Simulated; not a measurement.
Mg on the 1x1 (0001) surface of hexagonal WC (cut with top plane W), one in a 2x1 cell, started at the site 'top W'

The numbers are results of PBE (plane waves to 420 eV, PAW), not measurements.

Slab: 15 atoms, 8.4 Å thick at the start under the adsorbate (thin: gaps and levels are the slab's own); k 6x12x1, smearing 0.1 eV, dipole-corrected; 6 atoms held, the rest relaxed; held to the start's symmetry, so lower structures may exist; no spin, no spin-orbit, no U, no dispersion correction. At the end it is bonded to 2 W. In PBE it is, or lies within 0.03 eV of, the lowest of the starts that converged.

```
Item                                                                                                                            Value
--------------------------------------------------------------------------------------  ---------------------------------------------
adsorption energy against an atom of hcp Mg                                                                                  -0.33 eV
work function of the top face                                                                                                 3.71 eV
change of the work function                                                                                                  -1.19 eV
change of the step from the bottom to the top vacuum level, against the clean slab                                           -1.19 eV
energy released by relaxation                                                                                                 0.59 eV
height of the binding atom over the mean of the host atoms within 0.3 Å of the top one                                       245.5 pm
nearest host atoms of the binding atom                                                                        2 W at 2.85 Å, W at 3.48 Å
largest move of a host atom                                                                                                    0.02 Å
note                                                                                    the adsorbate left its starting site by 2.5 Å
cost                                                                                                   around 15 core-minutes (rough)
```

A negative adsorption energy means that the adsorbate is more stable on the surface than in its reference.
